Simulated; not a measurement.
Consider Y in the hcp (Mg type) structure (space group P6_3/mmc, No. 194).

```yaml
crystal:
  lattice:
    - [3.65564, 0.00000, 0.00000]
    - [-1.82782, 3.16588, 0.00000]
    - [0.00000, 0.00000, 5.67870]
  atoms:
    - { symbol: Y, position: [0.33333, 0.66667, 0.75000] }
    - { symbol: Y, position: [0.66667, 0.33333, 0.25000] }
```

Cartesian axes are those of the cell as printed.

Method: PBE (PAW, no spin-orbit coupling).

Free-standing slabs (1 atom(s) a layer) normal to the z axis with 15 Å of vacuum; in-plane cell held at bulk.

One change was made to it. Results:

| quantity | base | after |
|---|---|---|
| shortest interatomic distance | 3.538 Å | 3.381 Å |
| band gap | zero | zero |

Q: Which change produced these results?
(A) 3 layers
(B) 2 layers
(C) 5 layers
(D) 1 layer

A: B, 2 layers. For comparison, the shortest interatomic distance in the other runs: 5 layers gives 3.478 Å; 1 layer gives 3.656 Å; 3 layers gives 3.482 Å.

No phonon test of stability was made. All final runs are without spin polarisation.
